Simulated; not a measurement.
```yaml
crystal:
  lattice:
    - [4.65365, 0.00000, 0.00000]
    - [-2.32683, 4.03018, 0.00000]
    - [0.00000, 0.00000, 7.16883]
  atoms:
    - { symbol: La, position: [0.33333, 0.66667, 0.24042] }
    - { symbol: La, position: [0.66667, 0.33333, 0.75958] }
    - { symbol: S, position: [0.00000, 0.00000, 0.00000] }
    - { symbol: S, position: [0.33333, 0.66667, 0.64739] }
    - { symbol: S, position: [0.66667, 0.33333, 0.35261] }
```

No spin polarisation.

Method: PBE (PAW; 420 eV plane waves; without spin-orbit coupling), earlier PAW set. Γ-centred 8×8×5 mesh, Fermi–Dirac width 0.05 eV.

Problem. What is the computed valence-band top at Γ (three highest levels, from the VBM)?

Solution. 0.00, -0.60, -0.60 eV.

Problem. What space group does the calculation give?

Solution. P-3m1 (No. 164).

Problem. Estimate the gap character.

Solution. Indirect, Γ → M.

Gaps are Kohn–Sham eigenvalue differences; semilocal functionals usually give less than the measured gap. Whether these cells are dynamically stable was not tested. The cell was made from La2O3 by this change: O → S; the result is a hypothetical phase, not in the database extracts checked.
